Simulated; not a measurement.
The parent structure is Rh in the fcc (Cu type) structure (space group Fm-3m, No. 225; a = 3.780 Å).

Computed with Kohn–Sham DFT with the PBEsol functional, run with PAW and 420 eV plane waves, without spin-orbit coupling, earlier PAW set.

One change was made to it. Results:

| quantity | base | after |
|---|---|---|
| shortest interatomic distance | 2.673 Å | 2.965 Å |
| density | 12.65 g/cm³ | 6.75 g/cm³ |

**Question.** What was done to the base?
A) Rh → As
B) Rh → Pd
C) Rh → I

**Answer.** A, Rh → As. For comparison, the shortest interatomic distance in the other runs: Rh → I gives 3.556 Å; Rh → Pd gives 2.740 Å.

No phonon test of stability was made. As relaxed here, As and I are hypothetical phases, not in the database extracts checked. The final runs are not spin-polarised. Pd lies near a magnetic instability that expansion can trigger; it was not tested.
